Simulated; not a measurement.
```yaml
crystal:
  lattice:
    - [8.64705, -0.00011, 0.18586]
    - [-0.00254, 8.64867, 0.09619]
    - [0.00111, -2.37673, 24.83408]
  atoms:
    - { symbol: Si, position: [0.83625, 0.46488, 0.03941] }
    - { symbol: Si, position: [0.34493, 0.74917, 0.09218] }
    - { symbol: Si, position: [0.59909, 0.23089, 0.03150] }
    - { symbol: Si, position: [0.12005, 0.22185, 0.03069] }
    - { symbol: Si, position: [0.99818, 0.98336, 0.07209] }
    - { symbol: Al, position: [0.59002, 0.71558, 0.03864] }
    - { symbol: Al, position: [0.36389, 0.98670, 0.03372] }
    - { symbol: Si, position: [0.36132, 0.47127, 0.03021] }
    - { symbol: Si, position: [0.13532, 0.73242, 0.03116] }
    - { symbol: Si, position: [0.73206, 0.99454, 0.05780] }
    - { symbol: Si, position: [0.90480, 0.26406, 0.17279] }
    - { symbol: Si, position: [0.51607, 0.45710, 0.17572] }
    - { symbol: Si, position: [0.71879, 0.84995, 0.17610] }
    - { symbol: Si, position: [0.31433, 0.07778, 0.17527] }
    - { symbol: Si, position: [0.10039, 0.65088, 0.16927] }
    - { symbol: Si, position: [0.71273, 0.34988, 0.11421] }
    - { symbol: Si, position: [0.29051, 0.48043, 0.12550] }
    - { symbol: Si, position: [0.52190, 0.95184, 0.12547] }
    - { symbol: Si, position: [0.14582, 0.22874, 0.12563] }
    - { symbol: Si, position: [0.90946, 0.74605, 0.11022] }
    - { symbol: Si, position: [0.79993, 0.59016, 0.28822] }
    - { symbol: Si, position: [0.40192, 0.79080, 0.28256] }
    - { symbol: Si, position: [0.60785, 0.18327, 0.28482] }
    - { symbol: Si, position: [0.19590, 0.39253, 0.28303] }
    - { symbol: Si, position: [0.00801, 0.98419, 0.28133] }
    - { symbol: Si, position: [0.60739, 0.67108, 0.23117] }
    - { symbol: Si, position: [0.20671, 0.87128, 0.22311] }
    - { symbol: Si, position: [0.41117, 0.27855, 0.23352] }
    - { symbol: Si, position: [0.99299, 0.47931, 0.22975] }
    - { symbol: Si, position: [0.81063, 0.07227, 0.22773] }
    - { symbol: Si, position: [0.88956, 0.30152, 0.39203] }
    - { symbol: Si, position: [0.48901, 0.51583, 0.39298] }
    - { symbol: Si, position: [0.70549, 0.92038, 0.39872] }
    - { symbol: Si, position: [0.29983, 0.11977, 0.39151] }
    - { symbol: Si, position: [0.09856, 0.72101, 0.39491] }
    - { symbol: Si, position: [0.69494, 0.39814, 0.33997] }
    - { symbol: Si, position: [0.29462, 0.60482, 0.33767] }
    - { symbol: Si, position: [0.50603, 0.99898, 0.34046] }
    - { symbol: Si, position: [0.09882, 0.19879, 0.33673] }
    - { symbol: Si, position: [0.90199, 0.80765, 0.34021] }
    - { symbol: Si, position: [0.77793, 0.60018, 0.49788] }
    - { symbol: Si, position: [0.40960, 0.87670, 0.50477] }
    - { symbol: Si, position: [0.57340, 0.23494, 0.51244] }
    - { symbol: Si, position: [0.17296, 0.42985, 0.49622] }
    - { symbol: Si, position: [0.02247, 0.05674, 0.51469] }
    - { symbol: Si, position: [0.59161, 0.72540, 0.44844] }
    - { symbol: Si, position: [0.20303, 0.93930, 0.44855] }
    - { symbol: Si, position: [0.39448, 0.32740, 0.44944] }
    - { symbol: Si, position: [0.98499, 0.51861, 0.44088] }
    - { symbol: Si, position: [0.80040, 0.13426, 0.45857] }
    - { symbol: Al, position: [0.89682, 0.61714, 0.59150] }
    - { symbol: Al, position: [0.62242, 0.87114, 0.59056] }
    - { symbol: Si, position: [0.85857, 0.12353, 0.59893] }
    - { symbol: Si, position: [0.40836, 0.61106, 0.60138] }
    - { symbol: Si, position: [0.11680, 0.85200, 0.59197] }
    - { symbol: Si, position: [0.67897, 0.43080, 0.57306] }
    - { symbol: Si, position: [0.25571, 0.67047, 0.53336] }
    - { symbol: Si, position: [0.41633, 0.10215, 0.58044] }
    - { symbol: Si, position: [0.12916, 0.38301, 0.58741] }
    - { symbol: Si, position: [0.85988, 0.84887, 0.53796] }
    - { symbol: Mo, position: [0.62643, 0.90061, 0.71447] }
    - { symbol: Mo, position: [0.12647, 0.90439, 0.71414] }
    - { symbol: Mo, position: [0.37684, 0.64746, 0.71568] }
    - { symbol: Mo, position: [0.62605, 0.39646, 0.71596] }
    - { symbol: Mo, position: [0.88132, 0.64707, 0.71563] }
    - { symbol: Mo, position: [0.12855, 0.39237, 0.71284] }
    - { symbol: Mo, position: [0.37176, 0.14773, 0.71538] }
    - { symbol: Mo, position: [0.88323, 0.14971, 0.71370] }
    - { symbol: Mo, position: [0.63494, 0.62934, 0.65483] }
    - { symbol: Mo, position: [0.14131, 0.63178, 0.65131] }
    - { symbol: Mo, position: [0.37462, 0.37040, 0.65101] }
    - { symbol: Mo, position: [0.62277, 0.13727, 0.65474] }
    - { symbol: Mo, position: [0.88120, 0.38133, 0.65016] }
    - { symbol: Mo, position: [0.13784, 0.12477, 0.62228] }
    - { symbol: Mo, position: [0.37309, 0.88922, 0.65413] }
    - { symbol: Mo, position: [0.88222, 0.88385, 0.65161] }
    - { symbol: Mo, position: [0.62140, 0.92808, 0.84235] }
    - { symbol: Mo, position: [0.11909, 0.92897, 0.84394] }
    - { symbol: Mo, position: [0.36956, 0.67980, 0.84374] }
    - { symbol: Mo, position: [0.62126, 0.43006, 0.84397] }
    - { symbol: Mo, position: [0.87024, 0.67950, 0.84343] }
    - { symbol: Mo, position: [0.11866, 0.43099, 0.84451] }
    - { symbol: Mo, position: [0.36937, 0.18014, 0.84423] }
    - { symbol: Mo, position: [0.87045, 0.18025, 0.84406] }
    - { symbol: Mo, position: [0.62400, 0.66415, 0.78147] }
    - { symbol: Mo, position: [0.12317, 0.66440, 0.78135] }
    - { symbol: Mo, position: [0.37240, 0.41438, 0.78208] }
    - { symbol: Mo, position: [0.62337, 0.16531, 0.78227] }
    - { symbol: Mo, position: [0.87438, 0.41448, 0.78161] }
    - { symbol: Mo, position: [0.12232, 0.16510, 0.78215] }
    - { symbol: Mo, position: [0.37246, 0.91499, 0.78186] }
    - { symbol: Mo, position: [0.87437, 0.91476, 0.78101] }
    - { symbol: Mo, position: [0.61753, 0.96068, 0.96782] }
    - { symbol: Mo, position: [0.10605, 0.95990, 0.97332] }
    - { symbol: Mo, position: [0.36450, 0.71034, 0.97234] }
    - { symbol: Mo, position: [0.61288, 0.45995, 0.97211] }
    - { symbol: Mo, position: [0.86589, 0.72605, 0.00424] }
    - { symbol: Mo, position: [0.10600, 0.46373, 0.97692] }
    - { symbol: Mo, position: [0.36209, 0.21270, 0.97200] }
    - { symbol: Mo, position: [0.86343, 0.20760, 0.97681] }
    - { symbol: Mo, position: [0.62137, 0.69470, 0.91029] }
    - { symbol: Mo, position: [0.11008, 0.69430, 0.91165] }
    - { symbol: Mo, position: [0.36329, 0.44618, 0.91001] }
    - { symbol: Mo, position: [0.61839, 0.19576, 0.90916] }
    - { symbol: Mo, position: [0.86687, 0.45046, 0.91370] }
    - { symbol: Mo, position: [0.11289, 0.19788, 0.91039] }
    - { symbol: Mo, position: [0.36417, 0.94548, 0.90964] }
    - { symbol: Mo, position: [0.86690, 0.94264, 0.91055] }
```

The first 60 atoms are the substrate (Si), the rest the film (Mo).

Computed with PBE (plane waves to 420 eV, PAW). Spin–orbit coupling is left out; the runs are not spin-polarised; PBE gaps are too small against experiment. Its k-point mesh 3×3×1, Fermi–Dirac width 0.05 eV.

Describe the bonding at the interfaces and give the barriers.

A periodic stack without vacuum, bcc Mo (0 0 1) on silicon (0 0 1), Al on 2 of 5 substrate sites at each interface (film strained to the substrate, started from cuts of the bulks and a machine-learned relaxation; slabs Si56Al4 and Mo48, which can lie off the formulas): substrate slab Si56Al4, film Mo48, surface cells [[-3, -1], [-1, -2]] and [[-2, 2], [-2, -2]], film strained by -3.3 and -3.3 %, outermost planes Si/Si and Mo/Mo as cut, which need not be the usual terminations and can put a slab off its formula.
The interface area comes out as 74.8 Å². The period comes out as 24.85 Å and the heights between the nearest atoms of the two slabs at the two interfaces is 0.52 and 0.65 Å. The Mo–Si contacts across the interfaces within 1.22 times the sum of covalent radii is 61, mean 2.68 Å. The Al–Mo contacts across the interfaces within 1.22 times the sum of covalent radii comes out as 20, mean 2.76 Å. The hole barrier (PBE) is 0.19 eV and the electron barrier (PBE) is 0.42 eV.
